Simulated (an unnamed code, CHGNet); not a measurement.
For SrO2 (I4/mmm, No. 139; structure not from a measured cell), the machine-learned potential CHGNet 0.3.0 (trained on PBE and PBE+U data) gives:

* **equilibrium lattice constant a**: 3.576 Å
* **c axis length**: 6.670 Å

Q: What does r²SCAN+rVV10 in the unnamed code (PAW) give for the same quantities?

A: 
- lattice constant a: 3.524 Å (shrinks by 1.5 %)
- lattice parameter c: 6.623 Å (shrinks by 0.7 %)

Changes are worked out from the printed values.

Unless a cell is named, each level is at its own relaxed cell (CHGNet 0.3.0 14.22, r²SCAN+rVV10 13.71 Å³/atom).

Caveats: the relaxation could not lower the start's symmetry, so the cell can be a saddle point above a distorted one (CHGNet 0.3.0). The unnamed code's density-functional and Hartree–Fock values are scalar-relativistic unless marked +SOC, with PAW data made under PBE.

The unnamed code is a first-principles code.
